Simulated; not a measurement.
## A computed series for RuSi: pressure series

The reference is RuSi in the CsCl type structure (space group Pm-3m, No. 221; a = 2.9100 Å; a cell from a computed database, its experimental status unchecked).

Cell and atoms are relaxed at each pressure.

The values are results of plane-wave PAW DFT at the PBEsol level (unnamed code 420 eV), without spin-orbit coupling, not measurements.

```json
[
 {"pressure (GPa)": "-1", "volume per atom (Å³/atom)": "12.366"},
 {"pressure (GPa)": "0", "volume per atom (Å³/atom)": "12.321"},
 {"pressure (GPa)": "0.3", "volume per atom (Å³/atom)": "12.307"},
 {"pressure (GPa)": "0.7", "volume per atom (Å³/atom)": "12.289"},
 {"pressure (GPa)": "1.5", "volume per atom (Å³/atom)": "12.254"},
 {"pressure (GPa)": "3", "volume per atom (Å³/atom)": "?"},
 {"pressure (GPa)": "5", "volume per atom (Å³/atom)": "12.107"},
 {"pressure (GPa)": "7.5", "volume per atom (Å³/atom)": "12.007"},
 {"pressure (GPa)": "10", "volume per atom (Å³/atom)": "11.912"}
]
```

Task: Fit the third-order Birch–Murnaghan form P(V) = (3B₀/2)[(V₀/V)^(7/3) − (V₀/V)^(5/3)]·[1 + (3/4)(B₀′ − 4)((V₀/V)^(2/3) − 1)] (squares taken in P) to the rows shown and predict the withheld row.

Result: Least squares on the printed values gives V₀ = 12.321 Å³/atom, B₀ = 274 GPa, B₀′ = 4.7; this predicts 12.190 Å³/atom, and the run gives 12.190 Å³/atom, in agreement.

Load acts through the strain it causes; cell and atoms are relaxed under it. No phonon test of stability was made. Competing high-pressure phases were not computed. The final runs are not spin-polarised.
